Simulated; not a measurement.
**(AlN)3/(GaN)9 zinc blende (110) superlattice on SiC (AlN and GaN held in this type, which need not be the stable form)**

A (110) superlattice of 3 layers of AlN and 9 of GaN (both in the zinc blende type), in-plane lattice that of SiC; the cell holds Al3N12Ga9 (AlN and GaN held in this type, which need not be the stable form).

Calculation: PBE (plane waves to 420 eV, PAW). No spin–orbit coupling; PBE gaps are too small against experiment. Its k-point mesh 8×6×2, Fermi–Dirac width 0.01 eV.

- period: 19.48 Å
- in-plane lattice vector: 3.097 Å
- strain of bulk AlN held on this lattice, in plane and along the normal: -0.53 %, then +0.26 %
- strain of bulk GaN held on this lattice, in plane and along the normal: -3.71 %, then +2.31 %
- PBE gap of the superlattice over the mesh and listed points off it: 1.92 eV

```
CELL_PARAMETERS angstrom
      3.09705     0.00000     0.00000
      0.00000     4.37979     0.00000
      0.00000     0.00000    19.48338
ATOMIC_POSITIONS crystal
  Al 0.00000 0.99629 0.99991
  N  0.50000 0.24215 0.00093
  Al 0.50000 0.49621 0.07987
  N  0.00000 0.74543 0.07987
  Al 0.00000 0.99629 0.15983
  N  0.50000 0.24215 0.15882
  Ga 0.50000 0.49548 0.24210
  N  0.00000 0.76004 0.24107
  Ga 0.00000 0.99551 0.32633
  N  0.50000 0.25701 0.32664
  Ga 0.50000 0.49618 0.41102
  N  0.00000 0.75688 0.41090
  Ga 0.00000 0.99627 0.49540
  N  0.50000 0.25680 0.49544
  Ga 0.50000 0.49628 0.57987
  N  0.00000 0.75683 0.57987
  Ga 0.00000 0.99627 0.66435
  N  0.50000 0.25680 0.66430
  Ga 0.50000 0.49618 0.74873
  N  0.00000 0.75688 0.74884
  Ga 0.00000 0.99551 0.83341
  N  0.50000 0.25701 0.83311
  Ga 0.50000 0.49548 0.91765
  N  0.00000 0.76004 0.91868
```
